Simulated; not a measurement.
## Point defect Ag interstitial started as a split pair with Ag in fcc Ag

Method: PBE, PAW (plane waves to 420 eV). Cell and caveats: 32-site cell; 6×6×6 shifted k-points; start: split with Ag along <100>; not converged in cell size; the relaxation kept the symmetry of the starting site; relaxed from one start, so a lower configuration may exist.

Neighbours after relaxation, in Å: of the emptied site: Ag 1.23, Ag 1.23, Ag 2.79, Ag 2.79, Ag 2.79, Ag 2.79; of the Ag atom: Ag 2.46, Ag 2.56, Ag 2.56, Ag 2.56, Ag 2.56, Ag 2.92; of the Ag atom: Ag 2.46, Ag 2.56, Ag 2.56, Ag 2.56, Ag 2.56, Ag 2.92.

Formation energies E_f are those of the neutral cell. Chemical conditions: host crystal and elements as references (Δμ(Ag) = 0.00 eV; only phases computed here count, gases as isolated molecules at 0 K). Reference phases: Ag: fcc Ag.

The name describes the start; the neighbours show where the atoms ended.

| charge | moment (μB) | point group | largest move off a lattice site, split pair left out (Å) | E_f, host crystal and elements as references (eV) |
|---|---|---|---|---|
| 0 | not spin-polarised | D4h | 0.32 | 3.31 |

Point groups are those of the whole cell at tolerances of 0.03 and 0.1 Å ("near" where only the looser one holds); none is given for unsettled states.
